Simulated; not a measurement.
Start of a relaxation of rutile TiO2 (0 0 1) on zinc-blende InSb (0 0 1) (film strained to the substrate, started from cuts of the bulks and a machine-learned relaxation; slabs In4Sb4 and Ti8O16, which can lie off the formulas), prepared with a machine-learned potential:

```yaml
crystal:
  lattice:
    - [4.69343, 0.00000, -0.01262]
    - [0.00000, 4.69343, -0.02622]
    - [0.71029, 0.23716, 26.25922]
  atoms:
    - { symbol: In, position: [0.96815, 0.97676, 0.22828] }
    - { symbol: In, position: [0.49563, 0.42305, 0.09931] }
    - { symbol: In, position: [0.99452, 0.98326, 0.48034] }
    - { symbol: In, position: [0.41959, 0.47332, 0.35630] }
    - { symbol: Sb, position: [0.98050, 0.47943, 0.16663] }
    - { symbol: Sb, position: [0.32154, 0.91135, 0.04243] }
    - { symbol: Sb, position: [0.91226, 0.48663, 0.42238] }
    - { symbol: Sb, position: [0.45901, 0.97552, 0.29355] }
    - { symbol: Ti, position: [0.07685, 0.12636, 0.61042] }
    - { symbol: Ti, position: [0.56749, 0.61234, 0.57570] }
    - { symbol: O, position: [0.35797, 0.81867, 0.62080] }
    - { symbol: O, position: [0.85964, 0.90297, 0.56085] }
    - { symbol: O, position: [0.28487, 0.32943, 0.56299] }
    - { symbol: O, position: [0.76770, 0.40825, 0.62088] }
    - { symbol: Ti, position: [0.03983, 0.10650, 0.72645] }
    - { symbol: Ti, position: [0.55236, 0.61123, 0.68536] }
    - { symbol: O, position: [0.34431, 0.80736, 0.73468] }
    - { symbol: O, position: [0.85090, 0.90837, 0.67659] }
    - { symbol: O, position: [0.25077, 0.30807, 0.67558] }
    - { symbol: O, position: [0.74314, 0.40861, 0.73453] }
    - { symbol: Ti, position: [0.03714, 0.10185, 0.83927] }
    - { symbol: Ti, position: [0.53163, 0.60979, 0.79786] }
    - { symbol: O, position: [0.32791, 0.80774, 0.84755] }
    - { symbol: O, position: [0.83731, 0.91014, 0.78987] }
    - { symbol: O, position: [0.23659, 0.30821, 0.79005] }
    - { symbol: O, position: [0.72869, 0.41049, 0.84913] }
    - { symbol: Ti, position: [0.01758, 0.10452, 0.94962] }
    - { symbol: Ti, position: [0.54501, 0.58345, 0.91313] }
    - { symbol: O, position: [0.30252, 0.80917, 0.96270] }
    - { symbol: O, position: [0.82012, 0.90155, 0.90360] }
    - { symbol: O, position: [0.23209, 0.30502, 0.90354] }
    - { symbol: O, position: [0.73958, 0.39220, 0.96046] }
```

Method: PBE (plane waves to 420 eV, PAW). Spin–orbit coupling is left out; the runs are not spin-polarised. Its k-point mesh 5×5×1, Fermi–Dirac width 0.05 eV.

Held fixed: cell quantities a, b, gamma; free forces relaxed under 0.04 eV/Å.

**Question.** What does it relax into, and how much energy is released?

**Answer.** The energy falls by 1.401 eV, and the end has space group P1.

```yaml
crystal:
  lattice:
    - [4.69168, 0.00315, 0.12859]
    - [0.00194, 4.68993, -0.18289]
    - [1.49667, -0.64668, 24.93432]
  atoms:
    - { symbol: In, position: [0.90422, 0.87393, 0.22940] }
    - { symbol: In, position: [0.50631, 0.62634, 0.06795] }
    - { symbol: In, position: [0.18352, 0.94730, 0.46458] }
    - { symbol: In, position: [0.28000, 0.41987, 0.36522] }
    - { symbol: Sb, position: [0.73519, 0.35793, 0.16920] }
    - { symbol: Sb, position: [0.07371, 0.12615, 0.07501] }
    - { symbol: Sb, position: [0.74609, 0.42845, 0.43917] }
    - { symbol: Sb, position: [0.36169, 0.89664, 0.29835] }
    - { symbol: Ti, position: [0.15936, 0.05781, 0.60089] }
    - { symbol: Ti, position: [0.67467, 0.53886, 0.56197] }
    - { symbol: O, position: [0.45129, 0.75774, 0.61099] }
    - { symbol: O, position: [0.97261, 0.82768, 0.55059] }
    - { symbol: O, position: [0.37975, 0.24745, 0.55150] }
    - { symbol: O, position: [0.84580, 0.35636, 0.61129] }
    - { symbol: Ti, position: [0.09090, 0.09431, 0.72291] }
    - { symbol: Ti, position: [0.61237, 0.58196, 0.68008] }
    - { symbol: O, position: [0.39150, 0.79518, 0.73129] }
    - { symbol: O, position: [0.91999, 0.87850, 0.67118] }
    - { symbol: O, position: [0.31386, 0.27407, 0.67048] }
    - { symbol: O, position: [0.78508, 0.40082, 0.73144] }
    - { symbol: Ti, position: [0.03867, 0.13496, 0.84262] }
    - { symbol: Ti, position: [0.55803, 0.61955, 0.80022] }
    - { symbol: O, position: [0.33522, 0.83697, 0.85162] }
    - { symbol: O, position: [0.86467, 0.92176, 0.79090] }
    - { symbol: O, position: [0.25817, 0.31528, 0.79103] }
    - { symbol: O, position: [0.73120, 0.44171, 0.85171] }
    - { symbol: Ti, position: [0.97839, 0.18229, 0.96011] }
    - { symbol: Ti, position: [0.49810, 0.66684, 0.92306] }
    - { symbol: O, position: [0.26659, 0.89051, 0.96895] }
    - { symbol: O, position: [0.80165, 0.96356, 0.91109] }
    - { symbol: O, position: [0.20289, 0.36270, 0.91102] }
    - { symbol: O, position: [0.68169, 0.47813, 0.97500] }
```
